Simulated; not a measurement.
Start of a relaxation of (Sn)7/(GaSb)7 zinc blende (110) superlattice on Sn (the substrate's cell is 0.1 % off cubic on its mesh, so the two in-plane strains differ):

```xyz
28
Lattice="4.7104 0.0000 0.0000 0.0000 6.6520 0.0000 0.0000 0.0000 31.1605" Properties=species:S:1:pos:R:3 pbc="T T T"
Sn     0.0000     0.0000     0.0000
Sn     2.3552     1.6630     0.0000
Sn     2.3552     3.3260     2.3552
Sn     0.0000     4.9890     2.3552
Sn     0.0000     0.0000     4.7104
Sn     2.3552     1.6630     4.7104
Sn     2.3552     3.3260     7.0656
Sn     0.0000     4.9890     7.0656
Sn     0.0000     0.0000     9.4208
Sn     2.3552     1.6630     9.4208
Sn     2.3552     3.3260    11.7760
Sn     0.0000     4.9890    11.7760
Sn     0.0000     0.0000    14.1312
Sn     2.3552     1.6630    14.1312
Ga     2.3552     3.3260    16.3569
Sb     0.0000     4.9890    16.3569
Ga     0.0000     0.0000    18.4532
Sb     2.3552     1.6630    18.4532
Ga     2.3552     3.3260    20.5495
Sb     0.0000     4.9890    20.5495
Ga     0.0000     0.0000    22.6458
Sb     2.3552     1.6630    22.6458
Ga     2.3552     3.3260    24.7421
Sb     0.0000     4.9890    24.7421
Ga     0.0000     0.0000    26.8384
Sb     2.3552     1.6630    26.8384
Ga     2.3552     3.3260    28.9347
Sb     0.0000     4.9890    28.9347
```

The numbers are results of PBE (plane waves to 420 eV, PAW), not measurements. No spin–orbit coupling. Its k-point mesh 7×5×1, Fermi–Dirac width 0.01 eV.

Held fixed: cell quantities a, b, angles; free forces relaxed under 0.02 eV/Å.

What does it relax into, and how much energy is released?

The energy falls by 0.288 eV, and the end has space group Pmm2, which the start had and the run cannot lower.

```xyz
28
Lattice="4.7104 0.0000 0.0000 0.0000 6.6520 0.0000 0.0000 0.0000 31.3689" Properties=species:S:1:pos:R:3 pbc="T T T"
Sn     0.0000     0.0146     0.0754
Sn     2.3552     1.7087    -0.0193
Sn     2.3552     3.2890     2.3925
Sn     0.0000     4.9650     2.4154
Sn     0.0000    -0.0121     4.7598
Sn     2.3552     1.6509     4.7623
Sn     2.3552     3.3156     7.1129
Sn     0.0000     4.9753     7.1129
Sn     0.0000    -0.0121     9.4659
Sn     2.3552     1.6509     9.4634
Sn     2.3552     3.2890    11.8332
Sn     0.0000     4.9650    11.8103
Sn     0.0000     0.0146    14.1503
Sn     2.3552     1.7087    14.2450
Ga     2.3552     3.3635    16.3978
Sb     0.0000     4.9154    16.4618
Ga     0.0000     0.0669    18.5465
Sb     2.3552     1.6428    18.5327
Ga     2.3552     3.3712    20.6682
Sb     0.0000     4.9628    20.6600
Ga     0.0000     0.0433    22.7973
Sb     2.3552     1.6346    22.7973
Ga     2.3552     3.3712    24.9265
Sb     0.0000     4.9628    24.9346
Ga     0.0000     0.0669    27.0482
Sb     2.3552     1.6428    27.0619
Ga     2.3552     3.3635    29.1969
Sb     0.0000     4.9154    29.1329
```
